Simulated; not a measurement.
Structures of equal composition on the (000-1) surface of wurtzite AlN (N plane on top): 2x2 Al adatom at H3; 2x2 Al adatom at T1. The slabs share one bottom face, and each structure is named by its start. These are constructed structures in small cells; real faces may alloy, dewet or reconstruct in larger ones, and not all known structures of the face are among them. Slabs of about 13 Å with all that they carry, Fermi-Dirac smearing of 0.025 eV. Bottom of the slabs: H on 3 of the 4 sites of each 2x2 cell, the fourth left bare; gaps are those of the whole slab, so states of the bottom face can narrow them. Relaxed from the named starts with such symmetry as they have, on meshes of like density; energies extrapolated to zero smearing; no spin-orbit coupling, no U. Spin-polarised runs, if any, are marked in brackets, and their order is one that fits the cell; the others ran without spin. Where a second, spin-polarised start was run, the lower counts.

Host crystal: wurtzite AlN, with a band gap (PBE, scalar-relativistic without spin-orbit coupling).

All values below come from PBE (plane waves to 420 eV, PAW).

Q: Rank these by energy per 1x1 cell (lowest first), as PBE gives it.

A: 2x2 Al adatom at H3 (0.000 eV, gap 0.31 eV on the mesh), 2x2 Al adatom at T1 (0.778 eV [spin, 2.0 μB a cell], no gap over 0.04 eV on the mesh)
